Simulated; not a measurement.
# What uniaxial strain ε_xx = +2.40 % does to WS2

The reference is WS2 (space group P6_3/mmc, No. 194; a = 3.1147 Å, c = 11.7724 Å; layered, stacked along the Cartesian z axis). Axes: x lies along a and z along c of the hexagonal cell.

Perturbation: uniaxial strain ε_xx = +2.40 %, all other strain components held at zero; the atoms relax in the strained cell.

Calculations: Kohn–Sham DFT with the PBEsol-D3(BJ) functional, run with PAW and 420 eV plane waves, no spin-orbit coupling. Settings: 12×12×3 k-points, 0.05 eV Fermi–Dirac smearing.

```csv
quantity,base,changed,shift
volume per atom,16.48 Å³,16.88 Å³,+0.40 Å³
space group,P6_3/mmc (No. 194),Cmcm (No. 63),–
shortest interatomic distance,2.389 Å,2.386 Å,-0.0022 Å
energy relative to the base (free energy F),0 meV/atom,+7.7 meV/atom,+7.7 meV/atom
"pressure (mean of the normal stresses, compression positive)",0.00 GPa,-2.59 GPa,-2.59 GPa
band gap,0.65 eV (conduction-band minimum from a fine k-path),at most 0.68 eV (conduction-band minimum from the coarser k-mesh),not resolved by this sampling
gap character,"indirect, Γ → k = (0.185, 0.185, 0)","indirect, Γ → k = (0.167, 0.167, 0) in the run's primitive reciprocal basis",–
hole mass,"0.96 mₑ along c, 0.46 mₑ across (at Γ)","0.37 mₑ along x, 0.48 mₑ along y, 1.1 mₑ along z (at Γ)",–
"valence-band top at Γ (three highest levels, from the VBM)","0.00, -1.26, -1.60 eV","0.00, -1.24, -1.46 eV",–
largest internal atomic displacement,–,0.016 Å,–
"stress (xx, yy, zz, yz, xz, xy; compression positive)",–,"(-6.05, -1.36, -0.37, 0.00, 0.00, 0.00) GPa",–
```

Spin-orbit coupling, missing from the scalar runs, can matter with W. Effective masses come from finite differences of ±0.01 Å⁻¹. No phonon test of stability was made. k-point labels follow each cell's own Brillouin zone.
